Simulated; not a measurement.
Starting geometry of a relaxation of a model of amorphous IGZO (In$_{6}$Ga$_{12}$Zn$_{6}$O$_{33}$), as a machine-learned potential (CHGNet) left it. It is a model cell: composition and starting density were chosen by hand, and all elements were melted together.

```yaml
crystal:
  lattice:
    - [8.89183, 0.00000, 0.00000]
    - [0.00000, 8.89183, 0.00000]
    - [0.00000, 0.00000, 8.89183]
  atoms:
    - { symbol: In, position: [0.20703, 0.34857, 0.16549] }
    - { symbol: In, position: [0.66744, 0.18969, 0.69579] }
    - { symbol: In, position: [0.52134, 0.85326, 0.68936] }
    - { symbol: In, position: [0.99816, 0.66294, 0.93424] }
    - { symbol: In, position: [0.73205, 0.54968, 0.49837] }
    - { symbol: In, position: [0.05394, 0.02634, 0.18252] }
    - { symbol: Ga, position: [0.67614, 0.72163, 0.19114] }
    - { symbol: Ga, position: [0.71283, 0.01259, 0.02285] }
    - { symbol: Ga, position: [0.02311, 0.23017, 0.53389] }
    - { symbol: Ga, position: [0.10406, 0.55670, 0.64040] }
    - { symbol: Ga, position: [0.40811, 0.24837, 0.50887] }
    - { symbol: Ga, position: [0.65175, 0.52273, 0.91307] }
    - { symbol: Ga, position: [0.54665, 0.30369, 0.17198] }
    - { symbol: Ga, position: [0.94305, 0.27982, 0.91140] }
    - { symbol: Ga, position: [0.38046, 0.97805, 0.05922] }
    - { symbol: Ga, position: [0.38757, 0.47210, 0.73662] }
    - { symbol: Ga, position: [0.24904, 0.13465, 0.80456] }
    - { symbol: Ga, position: [0.25180, 0.94179, 0.44689] }
    - { symbol: Zn, position: [0.88692, 0.39485, 0.23889] }
    - { symbol: Zn, position: [0.37513, 0.61085, 0.39700] }
    - { symbol: Zn, position: [0.34722, 0.63973, 0.03848] }
    - { symbol: Zn, position: [0.70584, 0.06806, 0.37384] }
    - { symbol: Zn, position: [0.05455, 0.70633, 0.27127] }
    - { symbol: Zn, position: [0.89997, 0.87822, 0.57686] }
    - { symbol: O, position: [0.76908, 0.66712, 0.99963] }
    - { symbol: O, position: [0.57369, 0.59277, 0.31794] }
    - { symbol: O, position: [0.53411, 0.06994, 0.52264] }
    - { symbol: O, position: [0.85415, 0.10214, 0.55147] }
    - { symbol: O, position: [0.27644, 0.47267, 0.55285] }
    - { symbol: O, position: [0.00963, 0.72885, 0.70657] }
    - { symbol: O, position: [0.06542, 0.22812, 0.75464] }
    - { symbol: O, position: [0.95106, 0.43547, 0.56038] }
    - { symbol: O, position: [0.34251, 0.94929, 0.84105] }
    - { symbol: O, position: [0.75857, 0.35531, 0.84475] }
    - { symbol: O, position: [0.22523, 0.12693, 0.54912] }
    - { symbol: O, position: [0.21448, 0.54835, 0.84166] }
    - { symbol: O, position: [0.86275, 0.60688, 0.29429] }
    - { symbol: O, position: [0.40933, 0.26260, 0.75234] }
    - { symbol: O, position: [0.09306, 0.81370, 0.07567] }
    - { symbol: O, position: [0.00352, 0.43207, 0.04291] }
    - { symbol: O, position: [0.04791, 0.88884, 0.40239] }
    - { symbol: O, position: [0.34730, 0.78508, 0.53464] }
    - { symbol: O, position: [0.53859, 0.12108, 0.06328] }
    - { symbol: O, position: [0.71042, 0.77453, 0.56225] }
    - { symbol: O, position: [0.52745, 0.61919, 0.77533] }
    - { symbol: O, position: [0.04395, 0.24289, 0.31335] }
    - { symbol: O, position: [0.23363, 0.57836, 0.22516] }
    - { symbol: O, position: [0.38891, 0.30219, 0.30786] }
    - { symbol: O, position: [0.58141, 0.37929, 0.56887] }
    - { symbol: O, position: [0.71726, 0.27103, 0.27779] }
    - { symbol: O, position: [0.28747, 0.98882, 0.24937] }
    - { symbol: O, position: [0.75344, 0.91907, 0.21252] }
    - { symbol: O, position: [0.68882, 0.98210, 0.81681] }
    - { symbol: O, position: [0.49396, 0.79624, 0.07674] }
    - { symbol: O, position: [0.49425, 0.45058, 0.03210] }
    - { symbol: O, position: [0.89589, 0.11531, 0.02745] }
    - { symbol: O, position: [0.21734, 0.15690, 0.01963] }
```

The numbers are results of PBE, scalar-relativistic without spin-orbit coupling (plane waves to 420 eV, PAW), not measurements. Sampling: the zone centre alone; Fermi-Dirac width 0.02 eV; no spin polarisation. The cell may change its volume, not its shape.

Bonds are counted up to In-In 3.12 Å, In-Ga 2.90 Å, In-Zn 2.90 Å, In-O 2.74 Å, Ga-Ga 2.68 Å, Ga-Zn 2.68 Å, Ga-O 2.38 Å, Zn-Zn 2.68 Å, Zn-O 2.34 Å, O-O 1.58 Å. Two cations that share two anions don't count as bonded, nor two that share one unless they lie closer than In-In 3.04 Å, In-Ga 2.82 Å, In-Zn 2.82 Å, Ga-Ga 2.61 Å, Ga-Zn 2.61 Å, Zn-Zn 2.61 Å.

Question: What does the relaxation do?

Answer: The energy falls by 6 meV/atom in 13 steps, and the largest force component goes from 0.32 to 0.028 eV/Å. The calculation finished and met its thresholds. The volume changes by +3.1 %, to 725.0 Å³ (the energy change holds a step of up to some meV/atom where a fresh plane-wave basis is taken at the new cell). Stress components of up to 1.7 GPa stay. Mean coordination at one set of cut-offs (metal atoms count anions alone where O, N, F or Cl are present): In 5.50 to 5.50, Ga 4.50 to 4.33, Zn 4.00 to 4.00, O 3.36 to 3.30.

Question: Which 6 atoms move most, and how (Å, apart from the cell's own change and a common shift)?

Answer: 
```csv
atom,dx,dy,dz
O57,-0.29,0.31,-0.02
Ga14,0.19,-0.03,0.10
In1,-0.07,0.03,0.19
O30,-0.14,-0.14,0.03
O49,0.15,-0.08,-0.04
O29,0.03,0.16,0.05
```
